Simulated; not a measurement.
System: interstitial O in MoN (P-6m2) (neutral cell). The step: several atoms move together, O the farthest; the atom moves 2.70 Å along (0.00, 0.02, 0.95) of the unit cell; the moving atom starts with neighbours 3 Mo at 1.90; 2 N at 2.36, N at 2.38, 3 N at 2.40 Å and ends with 3 Mo at 1.90; 2 N at 2.36, N at 2.38, 3 N at 2.40 Å. DFT values are from the program (plane-wave PAW, 420 eV unless said) in a cell of 54 host sites, spin-restricted, static, with no finite-size correction. The host's phase is taken as given; its stability against other phases was not computed. Sites that were not tried may lie lower. For the PBE band: the saddle point's order was not checked.

```tsv
Level	Forward barrier (eV)	Cost of the band or of the saddle's single point
CHGNet universal potential (has no charge state), its own band	2.82	-
PBE, a 2×2×2 k-point mesh shifted by half a step along c, band relaxed	1.36	about 4 core-hours (a rough figure)
PBE, a 4×4×4 k-point mesh shifted by half a step along c, same geometries	1.41	around 13 core-minutes (rough)
r2SCAN at 500 eV, a 2×2×2 k-point mesh shifted by half a step along c, same geometries	?	very roughly 4 core-minutes
```

Complete the blanks.


- r2SCAN at 500 eV, a 2×2×2 k-point mesh shifted by half a step along c, same geometries, Forward barrier (eV): 1.48

The program is an electronic-structure code.
